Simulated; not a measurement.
```yaml
crystal:
  lattice:
    - [8.42345, -0.00189, 0.00020]
    - [-0.00164, 7.28027, -0.00005]
    - [0.00016, -0.00004, 6.92652]
  atoms:
    - { symbol: Ga, position: [0.00414, 0.33029, 0.99986] }
    - { symbol: In, position: [0.49618, 0.33235, 0.00118] }
    - { symbol: Ga, position: [0.24544, 0.83906, 0.99957] }
    - { symbol: Ga, position: [0.75491, 0.83305, 0.00181] }
    - { symbol: Ga, position: [0.24559, 0.16492, 0.49981] }
    - { symbol: In, position: [0.75411, 0.16396, 0.50156] }
    - { symbol: In, position: [0.49423, 0.67154, 0.50269] }
    - { symbol: In, position: [0.00539, 0.66503, 0.50202] }
    - { symbol: As, position: [0.01266, 0.32666, 0.36216] }
    - { symbol: As, position: [0.48738, 0.32557, 0.38674] }
    - { symbol: As, position: [0.24841, 0.85207, 0.36165] }
    - { symbol: As, position: [0.75110, 0.82699, 0.36064] }
    - { symbol: As, position: [0.23762, 0.15985, 0.86346] }
    - { symbol: As, position: [0.76240, 0.16068, 0.88756] }
    - { symbol: As, position: [0.49911, 0.68602, 0.88783] }
    - { symbol: As, position: [0.00133, 0.66194, 0.88947] }
```

The mixing enthalpy is taken against the end members in the wurtzite type (which need not be the stable form of GaAs and InAs), relaxed in the same cell and mesh.

Methods: PBE (plane waves to 420 eV, PAW); HSE06 (plane waves to 420 eV, PAW). Geometries and values that name no level are of the first. Spin–orbit coupling is left out; PBE gaps are too small against experiment. Its k-point mesh 3×4×4, Fermi–Dirac width 0.01 eV. HSE06 ran on meshes of its own (2×3×3); its edges and gaps are taken over the mesh and over extra points off it, mostly where PBE has its edges.

Task: Give the composition and order of this alloy cell, and its volume, bond lengths, mixing enthalpy and gap.

Result: A 16-atom cell of (Ga,In)As started in the wurtzite structure, site fractions Ga 0.500, In 0.500, short-range order -0.17 among the nearest mixed sites of the first mixed sublattice (0 is random, a negative value favours unlike neighbours), space group P1 at the end.
| Item | Result |
|---|---|
| volume per atom | 26.55 Å³ |
| As–Ga bonds (within 1.22 times the sum of covalent radii) | 2.511 Å on average, from 2.471 to 2.544 (16) |
| As–In bonds (within 1.22 times the sum of covalent radii) | 2.661 Å on average, from 2.632 to 2.692 (16) |
| mixing enthalpy per site of the mixed sublattice | 29 meV |
| departure of the mean lattice parameter from Vegard's line | under 0.15 %, inside the noise of the relaxations |
| PBE gap over the mesh and listed points off it | closed or nearly so |
| HSE06 gap (2×3×3 mesh) | 0.40 eV |
| gap bowing from this cell (HSE06) | 0.8 eV |
